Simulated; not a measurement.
Starting structure for S on the 1x1 (0001) surface of hcp Ti, one in a 2x1 cell, started at the site 'bridge Ti-Ti (span 2.9 Å)'.

```
CELL_PARAMETERS angstrom
      5.87727     0.00000     0.00000
     -1.46932     2.54493     0.00000
      0.00000     0.00000    26.00000
ATOMIC_POSITIONS crystal
  Ti 0.33333 0.33333 0.36988
  Ti 0.83333 0.33333 0.36988
  Ti 0.16667 0.66667 0.45305
  Ti 0.66667 0.66667 0.45305
  Ti 0.33333 0.33333 0.54695
  Ti 0.83333 0.33333 0.54695
  Ti 0.16667 0.66667 0.63012
  Ti 0.66667 0.66667 0.63012
  S  0.16667 0.16667 0.71859
```

All values below come from PBE (plane waves to 420 eV, PAW).

Set-up: 9 atoms, 6.8 Å thick at the start under the adsorbate (thin: gaps and levels are the slab's own); mesh 6x12x1; 0.1 eV smearing; dipole correction on; 4 atoms held, the rest relaxed; symmetry of the start imposed; no spin, no spin-orbit, no U, no dispersion correction. Held atoms (counted from 1): 1, 2, 3, 4.

Q: Which atoms move most when this structure relaxes, how far, and what energy is gained?

A: the energy falls by 1.24 eV. At the end it is bonded to 3 Ti. In PBE this state lies 0.07 eV over the lowest of the starts that converged ('hollow Ti-Ti-Ti'). Moves over a fifth of the largest (Å, atoms counted from 1):

| atom | Δx | Δy | Δz |
|---|---|---|---|
| S9 | 0.83 | 0.48 | -0.52 |

Path of the relaxation:

| step | E − E_final (eV) | largest force component (eV/Å) |
|---|---|---|
| 1 | 1.240 | 2.587 |
| 2 | 0.529 | 1.822 |
| 4 | 0.212 | 0.356 |
| 5 | 0.179 | 0.229 |
| 6 | 0.125 | 0.300 |
| 7 | 0.063 | 0.291 |
| 9 | 0.001 | 0.047 |
| 10 | 0.000 | 0.020 |
